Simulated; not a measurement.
## (AlSb)4/(GaSb)5 zinc blende (111) superlattice on AlSb

A (111) superlattice of 4 double layers of AlSb and 5 of GaSb (both in the zinc blende type), in-plane lattice that of AlSb; the cell holds Al4Sb9Ga5.

These are PBE (plane waves to 420 eV, PAW) values and carry that method's errors. Spin–orbit coupling is left out; with elements this heavy it can move edges by tenths of an eV. Its k-point mesh 9×9×1, Fermi–Dirac width 0.01 eV.

period: 32.29 Å
in-plane lattice vector: 4.402 Å
PBE gap of the superlattice over the mesh and listed points off it: 0.15 eV

```
CELL_PARAMETERS angstrom
      4.40196     0.00000     0.00000
     -2.20098     3.81221     0.00000
      0.00000     0.00000    32.28737
ATOMIC_POSITIONS crystal
  Al 0.00000 0.00000 0.99990
  Sb 0.00000 0.00000 0.08348
  Al 0.33333 0.66667 0.11131
  Sb 0.33333 0.66667 0.19480
  Al 0.66667 0.33333 0.22260
  Sb 0.66667 0.33333 0.30611
  Al 0.00000 0.00000 0.33389
  Sb 0.00000 0.00000 0.41736
  Ga 0.33333 0.66667 0.44512
  Sb 0.33333 0.66667 0.52833
  Ga 0.66667 0.33333 0.55594
  Sb 0.66667 0.33333 0.63926
  Ga 0.00000 0.00000 0.66690
  Sb 0.00000 0.00000 0.75022
  Ga 0.33333 0.66667 0.77787
  Sb 0.33333 0.66667 0.86116
  Ga 0.66667 0.33333 0.88881
  Sb 0.66667 0.33333 0.97225
```
